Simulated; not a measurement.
Partial pair distribution functions of a relaxed model of amorphous carbon (C100), broadened by 0.06 Å; density 2.10 g/cm³. These are PBE-D3(BJ), scalar-relativistic without spin-orbit coupling (plane waves to 420 eV, PAW) values and carry that method's errors. In the spin-polarised cell the level spacing at the Fermi energy can part levels of unlike spin.

A CHGNet melt-quench gave the starting glass, which DFT then relaxed. The hot cell started wider than the set density and was brought back towards it in steps. It is the lowest in DFT energy of 2 quenches. It is a model cell: composition and starting density were chosen by hand, and all elements were melted together. The geometry includes D3(BJ) dispersion. Its density started from a set value of 2.12 and ended at 2.10 g/cm³. The quench (nominally 820 K/ps over its main leg) was far faster than any real one, so the model tends to hold more defects than a real film. One small periodic cell is one sample of the glass; other quenches scatter about these values. Volume and shape were free in the relaxation. On a 2×2×2 Γ-centred mesh force components of up to 0.21 eV/Å stay, since the relaxation ran on one k-point at (1/4, 1/4, 1/4).

```
r (Å)  g C-C
-----  -----
1.10    0.00
1.20    0.12
1.30    1.38
1.40    4.92
1.50    3.79
1.60    0.64
1.70    0.04
1.80    0.00
1.90    0.00
2.00    0.02
2.10    0.04
2.20    0.32
2.30    1.13
2.40    1.72
2.50    1.86
2.60    1.43
2.70    0.92
2.80    0.66
2.90    0.58
3.00    0.60
3.10    0.68
3.20    0.84
3.30    1.00
3.40    1.03
3.50    1.10
3.60    1.38
3.70    1.55
3.80    1.17
3.90    0.92
4.00    0.82
4.10    0.81
4.20    0.80
4.30    0.90
4.40    0.99
4.50    1.04
4.60    1.12
```

Within 1.74 Å each C has 2.96 C neighbours on average.
